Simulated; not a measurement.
# A computed series for CsPbBr3: response to strain

The parent structure is CsPbBr3 in the cubic perovskite structure (space group Pm-3m, No. 221; a = 5.872 Å). Axes: x, y, z lie along the cube axes.

Strains are applied to the cell and any free atomic positions relax; under biaxial strain the out-of-plane vector relaxes too.

Computed with PBEsol, PAW, 420 eV (no SOC).

```json
[
 {"biaxial strain, plane normal [111], relaxed out of plane (%)": "0", "out-of-plane strain (%)": "0.00"},
 {"biaxial strain, plane normal [111], relaxed out of plane (%)": "0.5", "out-of-plane strain (%)": "-0.70"},
 {"biaxial strain, plane normal [111], relaxed out of plane (%)": "1", "out-of-plane strain (%)": "-1.39"},
 {"biaxial strain, plane normal [111], relaxed out of plane (%)": "1.5", "out-of-plane strain (%)": "-2.08"},
 {"biaxial strain, plane normal [111], relaxed out of plane (%)": "2", "out-of-plane strain (%)": "?"},
 {"biaxial strain, plane normal [111], relaxed out of plane (%)": "2.5", "out-of-plane strain (%)": "-3.38"}
]
```

Q: Fit ε⊥ = −νε + γε² (strains in %) to the rows shown and predict the withheld row.

A: Least squares on the printed values gives ν = 1.42 (the biaxial Poisson response) and γ = 0.028 (largest residual 0.01 %); this predicts -2.73 %, and the run gives -2.73 %, in agreement.

Stability against distortions was not tested. Many cubic perovskites are stable only at high temperature; tilts and polar distortions were not tested. This is not the structure that CsPbBr3 has at room temperature and ambient pressure.
